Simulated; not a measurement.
Starting geometry of a relaxation of a model of amorphous B12Te40, as a machine-learned potential (CHGNet) and a short ab initio anneal left it, thermal displacements included (the thermostat lags, so the frame can be far hotter than the set 300 K). It is a model cell: composition and starting density were chosen by hand, and all elements were melted together.

```
CELL_PARAMETERS angstrom
     11.40521     0.00000     0.00000
      0.00000    11.40521     0.00000
      0.00000     0.00000    11.40521
ATOMIC_POSITIONS crystal
  B  0.66892 0.23166 0.20412
  B  0.24587 0.64759 0.09899
  B  0.11057 0.57301 0.11550
  B  0.63505 0.53075 0.67478
  B  0.00244 0.90721 0.65534
  B  0.53681 0.27702 0.17996
  B  0.22637 0.99043 0.66342
  B  0.75245 0.55521 0.75773
  B  0.73898 0.21582 0.32283
  B  0.10428 0.96942 0.57239
  B  0.36496 0.99352 0.71030
  B  0.47114 0.03165 0.62308
  Te 0.67888 0.87204 0.07210
  Te 0.56540 0.64859 0.14013
  Te 0.60402 0.85319 0.32870
  Te 0.73569 0.27913 0.52307
  Te 0.50810 0.84075 0.58479
  Te 0.94738 0.64515 0.03880
  Te 0.14283 0.79094 0.73120
  Te 0.09142 0.55070 0.33574
  Te 0.83824 0.80385 0.62334
  Te 0.50015 0.37558 0.73139
  Te 0.70371 0.48961 0.92779
  Te 0.61007 0.56858 0.48969
  Te 0.31225 0.59804 0.49109
  Te 0.36877 0.30412 0.50541
  Te 0.41042 0.08619 0.12907
  Te 0.92709 0.59827 0.73553
  Te 0.58725 0.70033 0.79209
  Te 0.88799 0.00152 0.79765
  Te 0.45963 0.07470 0.43229
  Te 0.40732 0.95027 0.89041
  Te 0.16121 0.87815 0.39922
  Te 0.11475 0.39080 0.04726
  Te 0.80726 0.39044 0.25480
  Te 0.00273 0.33494 0.61863
  Te 0.18110 0.11458 0.83526
  Te 0.34417 0.73537 0.24205
  Te 0.90099 0.87223 0.20076
  Te 0.21887 0.50218 0.69467
  Te 0.70876 0.12726 0.04294
  Te 0.42366 0.40220 0.27617
  Te 0.81098 0.67409 0.37271
  Te 0.07326 0.27693 0.25205
  Te 0.62572 0.12806 0.70388
  Te 0.42109 0.33123 0.00349
  Te 0.93496 0.23828 0.85650
  Te 0.07236 0.14634 0.47845
  Te 0.14635 0.79854 0.99148
  Te 0.36872 0.59510 0.95042
  Te 0.14436 0.05705 0.17361
  Te 0.81314 0.04255 0.37944
```

The numbers are results of PBE, scalar-relativistic without spin-orbit coupling, PAW (unnamed code default set, large-core Te) (plane waves to 420 eV), not measurements. Sampling: one k-point at (1/4, 1/4, 1/4); Fermi-Dirac width 0.05 eV; no spin polarisation. The cell may change its shape at fixed volume.

Neighbours within B-B 1.98 Å, B-Te 2.58 Å, Te-Te 3.16 Å count as bonded.

### Question
What does the relaxation do?

### Answer
The energy falls by 127 meV/atom in 45 steps, and the largest force component goes from 2.03 to 0.018 eV/Å. The run converged. Stress components of up to 1.6 GPa stay. Mean coordination at one set of cut-offs (metal atoms count anions alone where O, N, F or Cl are present): B 3.75 to 3.83, Te 2.27 to 2.60.

### Question
Which 6 atoms move most, and how (Å, apart from the cell's own change and a common shift)?

### Answer

```json
[
 {"atom": "Te47", "dx": "0.84", "dy": "-1.57", "dz": "0.82"},
 {"atom": "B6", "dx": "-0.37", "dy": "-0.69", "dz": "1.17"},
 {"atom": "Te43", "dx": "-1.04", "dy": "-0.41", "dz": "-0.43"},
 {"atom": "Te21", "dx": "0.60", "dy": "-0.11", "dz": "-0.86"},
 {"atom": "Te24", "dx": "-0.94", "dy": "-0.24", "dz": "-0.25"},
 {"atom": "Te25", "dx": "-0.88", "dy": "0.34", "dz": "-0.27"}
]
```
